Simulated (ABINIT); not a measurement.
Worked example: self-consistent single point of HgS (P1, 6 atoms in the cell) in ABINIT.

Computed with PBE, norm-conserving pseudopotentials (PseudoDojo nc-sr-05 PBE standard) (plane waves; ABINIT 10.0.3).

The change in words: atoms moved at random. Reference geometry:
```
HgS
1.0
    4.43071     0.00000     0.00000
   -2.21536     3.83711     0.00000
    0.00000     0.00000     9.74559
Hg S
3 3
Direct
  0.24155   0.00000   0.66667
  0.00000   0.24155   0.33333
  0.75845   0.75845   0.00000
  0.54349   0.00000   0.16667
  0.00000   0.54349   0.83333
  0.45651   0.45651   0.50000
```

Reference input (self-consistent single point, DFT, PBE, plane waves, norm-conserving pseudopotentials (PseudoDojo nc-sr-05 PBE standard)): pseudos = [Hg.upf, S.upf]; ecut = 66 Ry; ixc = 11; occopt = 1; ngkpt = 5 5 2; nshiftk = 1; shiftk = 0 0 0; potentials = PseudoDojo nc-sr-05 PBE standard; nband = 41; kptopt = 1; nstep = 80; tolvrs = 1e-12. This run's input differs from it in these lines:

```diff
@@ -5,4 +5,4 @@
 rprim
-         4.4307097594    0.0000000558    0.0000000000
-        -2.2153549280    3.8371071805    0.0000000000
+         4.4307100000    0.0000000000    0.0000000000
+        -2.2153550000    3.8371070000    0.0000000000
          0.0000000000    0.0000000000    9.7455900000
@@ -13,8 +13,8 @@
 xcart
-         2.0224565993    0.0000000255   12.2776640153
-        -1.0112283217    1.7514987803    6.1388320076
-         3.1751856225    5.4995829817   -0.0000000000
-         4.5505482804    0.0000000574    3.0694160038
-        -2.2752741899    3.9408903833   15.3470800191
-         1.9111398095    3.3101913468    9.2082480114
+         2.0358113705    0.1054452249   12.2866942371
+         7.3202676155    1.6810689448    6.1791948281
+         3.2239910812    5.4928101330   18.3875084582
+         0.4873530385    7.2097284240    3.0184452817
+         6.0164340255    3.9541814301   15.3858590209
+         1.8482055901    3.3100098659    9.2000158377
 ecut 66 Ry
```

Output (repeated stretches shortened):

```
--- !BeginCycle
solver: {iscf: 7, nstep: 80, nline: 4, wfoptalg: 0, }
tolerances: {tolvrs: 1.00E-12, }
...

     iter   Etot(hartree)      deltaE(h)  residm     vres2
 ETOT  1  -529.84544554780    -5.298E+02 1.798E-01 4.725E+03
 ETOT  2  -531.53556380522    -1.690E+00 1.885E-02 7.804E+03
 ETOT  3  -532.81138101173    -1.276E+00 1.050E-02 5.438E+02
 ETOT  4  -532.87481237150    -6.343E-02 1.859E-02 1.727E+02
 ETOT  5  -532.89975119602    -2.494E-02 1.251E-03 1.817E+01
   [... 8 lines left out ...]
 ETOT 14  -532.90265498413    -6.253E-12 3.603E-05 9.160E-10
 ETOT 15  -532.90265498411     2.035E-11 1.122E-05 7.613E-11
 ETOT 16  -532.90265498412    -1.103E-11 2.683E-05 2.932E-12
 ETOT 17  -532.90265498413    -1.035E-11 8.141E-06 5.350E-13
 At SCF step   17       vres2   =  5.35E-13 < tolvrs=  1.00E-12 =>converged.

 Cartesian components of stress tensor (hartree/bohr^3)
  sigma(1 1)= -3.17726300E-05  sigma(3 2)= -2.29588659E-05
  sigma(2 2)=  8.17718363E-07  sigma(3 1)=  2.20108718E-05
  sigma(3 3)= -2.02282993E-05  sigma(2 1)=  1.48975735E-05

 ----iterations are completed or convergence reached----

 reduced coordinates (array xred) for    6 atoms
       0.250415998912      0.014541999942      0.667156997081
       0.990206995670      0.231836998983      0.335524998534
       0.763811996657      0.757515996686      0.998425995639
       0.555354997578      0.994296995654      0.163898999286
       0.991227995666      0.545322997623      0.835438996350
       0.448980998040      0.456484998006      0.499552997815
 cartesian forces (eV/Angstrom) at end:
   [... lines left out ...]
 Fermi (or HOMO) energy (hartree) =   0.13367   Average Vxc (hartree)=  -0.33997
   [... lines left out ...]
total_energy        : -5.32902654984133E+02
total_energy_eV     : -1.45010187047864E+04
band_energy         : -6.66738056867440E+01
...

-Cartesian components of stress tensor (GPa)         [Pressure=  5.0195E-01 GPa]
- sigma(1 1)= -9.34782890E-01  sigma(3 2)= -6.75473042E-01
- sigma(2 2)=  2.40581008E-02  sigma(3 1)=  6.47582098E-01
- sigma(3 3)= -5.95137013E-01  sigma(2 1)=  4.38301671E-01

 Calculation completed.
```

The run converged in 17 iterations. Against the reference run the free energy rises by 6.4 meV/atom, the pressure goes from -0.56 to 0.50 GPa, the largest force goes from 0.140 to 0.848 eV/Å and the gap on the mesh goes from 1.689 to 1.746 eV.

The starting cell comes from a database of computed structures (which also holds hypothetical and non-ambient phases and stackings), without a prior relaxation at this level. For this run, on top of that: atoms moved at random. Spin-orbit coupling is off.

Cost on one core of a shared machine: roughly 20 min.
